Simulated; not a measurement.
```yaml
crystal:
  lattice:
    - [3.59134, 0.00000, 0.00000]
    - [-1.79567, 3.11019, 0.00000]
    - [0.00000, 0.00000, 28.20000]
  atoms:
    - { symbol: S, position: [0.66667, 0.33333, 0.31201] }
    - { symbol: Ga, position: [0.33333, 0.66667, 0.35074] }
    - { symbol: Ga, position: [0.33333, 0.66667, 0.43759] }
    - { symbol: S, position: [0.66667, 0.33333, 0.47628] }
    - { symbol: S, position: [0.66667, 0.33333, 0.60395] }
    - { symbol: Pt, position: [0.33333, 0.66667, 0.64688] }
    - { symbol: S, position: [0.00000, 0.00000, 0.68993] }
```

Values marked by level come from PBE+D3(BJ) (plane waves to 420 eV, PAW); PBE+D3(BJ) with spin-orbit coupling (plane waves to 420 eV, PAW); HSE06 (plane waves to 420 eV, PAW). Geometries and values that name no level are of the first. Values not marked SOC have no spin–orbit coupling; PBE gaps are too small against experiment. Its k-point mesh 9×9×1, Fermi–Dirac width 0.01 eV. HSE06 ran on meshes of its own (9×9×1); its edges and gaps are taken over the mesh and over extra points off it, mostly where PBE has its edges. A dipole correction is on.

Task: Name the layers and their stacking, and give its binding, gap and band alignment.

Result: PtS2 (1×1) on GaS (1×1), started at antiparallel, shifted by (1/3,2/3) (PtS2 octahedral (1T); facing S atop S, which symmetry holds and which is mostly a maximum against sliding; layers strained to one cell).
The step of the vacuum level across the stack (top less bottom) is +0.06 eV and the in-plane strain of PtS2 against the same sheet relaxed alone comes out as +1.4 %. The interaction energy of the frozen layers is -14.0 meV/Å² and the interaction energy without the D3 term at this geometry is +2.9 meV/Å². The PBE gap over the mesh and listed points off it comes out as 1.49 eV, indirect (lowest direct gap 1.56 eV), the valence and conduction edges under the vacuum level of the lower face is 6.03 and 4.54 eV and the HSE06 gap at the same geometry is 2.23 eV. The PBE+SOC gap at the same geometry is 1.47 eV. The valence and conduction offsets, upper less lower, from the shift of the potential inside the sheets comes out as -0.01 and -0.81 eV and the pair of offsets from the separate layers' vacuum levels comes out as -0.08 and -0.88 eV.
